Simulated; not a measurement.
Bond-angle distributions (per cent of the angles at each element, bins of 10°) of a relaxed model of amorphous silicon nitride (Si$_{30}$N$_{40}$) at 2.74 g/cm³. Calculation: PBE, scalar-relativistic without spin-orbit coupling (plane waves to 420 eV, PAW).

Preparation: random packing, a CHGNet melt and quench, and a DFT relaxation. N atoms were pushed apart under 1.9 Å during the dynamics, to hinder bonds among them. The hot cell started wider than the set density and was brought back towards it in steps. It is the lowest in DFT energy of 2 quenches. It is a model cell: composition and starting density were chosen by hand, and all elements were melted together. No dispersion term was used. A short ab initio anneal came between quench and relaxation. Its density started from a set value of 2.74 and ended at 2.74 g/cm³. Cooling (nominally 150 K/ps over its main leg) ran many orders faster than in experiment, which tends to leave more defects and strain. Values belong to this one cell and scatter from quench to quench. The volume was held where the preparation left it and the shape relaxed, at a PBE pressure of -5.6 GPa (tension). Stress components on the final sampling reach 5.7 GPa.

Neighbours within Si-Si 2.60 Å, Si-N 2.16 Å, N-N 1.70 Å count as bonded. Two cations that share two anions don't count as bonded, nor two that share one unless they lie closer than Si-Si 2.38 Å.

```tsv
angle (°)	at Si	at N
50-60	0	0
60-70	0	0
70-80	3	0
80-90	8	9
90-100	11	12
100-110	38	10
110-120	22	23
120-130	12	31
130-140	3	5
140-150	2	8
150-160	1	2
160-170	1	0
170-180	1	0
```

They go with these counts of neighbours within the cut-offs, cation contacts included: Si mean 4.1, most often 4; N mean 3.0, most often 3.
